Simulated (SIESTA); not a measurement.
A short convergence ladder for Br (Cm, 4 atoms in the cell)

```
CELL_PARAMETERS angstrom
      2.23328    -3.32499     0.00000
      2.23328     3.32499     0.00000
      0.00000     0.00000     8.69384
ATOMIC_POSITIONS crystal
  Br 0.86100 0.86100 0.89475
  Br 0.63900 0.63900 0.38900
  Br 0.36100 0.36100 0.61100
  Br 0.13900 0.13900 0.11100
```

Base method: GGA PBE, numerical atomic orbitals DZP, PseudoDojo PBE standard norm-conserving potentials (rewritten from UPF to PSML) (SIESTA).

Base settings: XC.functional = GGA; XC.authors = PBE; potentials = PseudoDojo PBE standard; PAO.BasisSize = DZP; PAO.EnergyShift = 0.005 Ry; MeshCutoff = 400 Ry; kgrid.MonkhorstPack = 6 6 2; OccupationFunction = FD; ElectronicTemperature = 0.02 eV; MaxSCFIterations = 150.

**The width of Fermi-Dirac smearing**

The mesh stays at the base's, so the ladder's end is converged at best in this setting alone.

Only quantities that move along the ladder and can be compared are tabulated.

```csv
ElectronicTemperature,free energy less the last step's (meV/atom),pressure (GPa),largest difference of a force vector from the last step's (eV/Å),gap on the mesh (eV)
1 eV,-662.68,8.50,2.462,1.971
0.5 eV,-97.82,4.15,0.779,1.841
0.2 eV,-1.31,2.48,0.034,1.780
0.1 eV,0.00,2.42,0.000,1.777
```

Widest ElectronicTemperature that holds the gap on the mesh within 0.01 eV of the last step, with all finer ones: 0.2 eV; the step before is off by 0.064 eV.

Widest ElectronicTemperature that holds the pressure within 0.5 GPa of the last step, with all finer ones: 0.2 eV; the step before is off by 1.7 GPa.

Widest ElectronicTemperature that holds the forces within 0.02 eV/Å: not settled: the last two steps still differ by 0.034 eV/Å, over half the tolerance, so the ladder does not show it.

On the base run: the starting cell has typed, rounded lattice constants, without a prior relaxation at this level. Its lattice was rescaled by up to half a per cent. One atom was moved a little off its site on purpose. Values carry the incompleteness of an atom-centred basis. In the base run, forces exceed 1 eV/Å.
